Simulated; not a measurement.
A set of related cells and their work function (top / bottom face where they differ).

Cell A: a slab of Ru (hcp, P6₃/mmc) cut along (0001), 33 atoms, hexagonal cell of 5.44 Å (25.7 Å²), symmetry P3m1, 15.9 Å thick under 17 Å of vacuum, in-plane vectors held at the crystal's; planes from bottom to top: Ru4 × 8 | C; added, foreign or displaced atoms, above the top plane: C bound to 3 Ru at 1.93 Å; spin state with PBE: run without spin, k-point mesh 8×8×1.
```
Ru32C
1.0
    5.44387     0.00000     0.00000
    2.72194     4.71453     0.00000
    0.00000     0.00000    32.57983
Ru C
32 1
Direct
  0.83347   0.33307   0.24928
  0.33333   0.33333   0.24924
  0.83347   0.83347   0.24928
  0.33307   0.83347   0.24928
  0.00000   0.00000   0.31230
  0.50019   0.99962   0.31260
  0.99962   0.50019   0.31260
  0.50019   0.50019   0.31260
  0.83343   0.33313   0.37874
  0.33333   0.33333   0.37831
  0.83343   0.83343   0.37874
  0.33313   0.83343   0.37874
  0.00000   0.00000   0.44414
  0.50010   0.99979   0.44470
  0.99979   0.50010   0.44470
  0.50010   0.50010   0.44470
  0.83302   0.33397   0.51052
  0.33333   0.33333   0.50996
  0.83302   0.83302   0.51052
  0.33397   0.83302   0.51052
  0.00000   0.00000   0.57436
  0.50065   0.99869   0.57646
  0.99869   0.50065   0.57646
  0.50065   0.50065   0.57646
  0.83386   0.33228   0.64278
  0.33333   0.33333   0.64123
  0.83386   0.83386   0.64278
  0.33228   0.83386   0.64278
  0.00000   0.00000   0.70517
  0.50799   0.98403   0.70775
  0.98403   0.50799   0.70775
  0.50799   0.50799   0.70775
  0.33333   0.33333   0.73856
```

Cell B: a slab of Ru (hcp, P6₃/mmc) cut along (0001), 9 atoms, hexagonal cell of 2.72 Å (6.4 Å²), symmetry P3m1, 16.2 Å thick under 16 Å of vacuum, in-plane vectors held at the crystal's; planes from bottom to top: Ru × 8 | C; added, foreign or displaced atoms, above the top plane: C bound to 3 Ru at 1.93 Å; spin state with PBE: run without spin, k-point mesh 20×20×1.
```xyz
9
Lattice="2.7219 0.0000 0.0000 1.3610 2.3573 0.0000 0.0000 0.0000 32.5798" Properties=species:S:1:pos:R:3 pbc="T T T"
Ru     2.7219     1.5715     8.1155
Ru     0.0000     0.0000    10.1778
Ru     2.7219     1.5715    12.3250
Ru     0.0000     0.0000    14.4861
Ru     2.7219     1.5715    16.6401
Ru     0.0000     0.0000    18.7587
Ru     2.7219     1.5715    20.9102
Ru     0.0000     0.0000    23.1973
C      2.7219     1.5715    24.3206
```

Computed with an electronic-structure code (plane waves, PAW), the program's default PAW set, cutoff 420 eV, 500 eV for r2SCAN. The structures are at rest with PBE, within the held lattices; other levels are single points on them. Neutral cells; Fermi-Dirac smearing of at most 0.10 eV in the solids, energies taken to zero width. The lattices are those relaxed with PBE, so at other levels the solids can be strained, which adds to the spread. Larger cells are relaxed from a start prepared with the learned potential CHGNet, on a coarser mesh till forces fall under 0.03 eV/Å, which some starts already meet. No structure search was made; lower ones may exist. No correction for cell size. The runs are scalar-relativistic, without spin-orbit coupling. A dispersion term ran beside these levels; it doesn't touch the electrons. Vacuum level less Fermi level; the slabs are metallic.

**Question.** Give the work function (top / bottom face where they differ) (eV) at the level PBE, cell by cell.

**Answer.** 
```json
[
 {"cell": "A", "PBE": "5.43 / 4.98"},
 {"cell": "B", "PBE": "5.61 / 4.99"}
]
```

With PBE the top face's value of B exceeds that of A by 0.18 eV.

**Question.** And at the other levels?

**Answer.** 
```
cell       r2SCAN
----  -----------
A     5.48 / 4.98
B     5.72 / 5.00
```

With r2SCAN the top face's value of B exceeds that of A by 0.24 eV.

The program is a first-principles code.
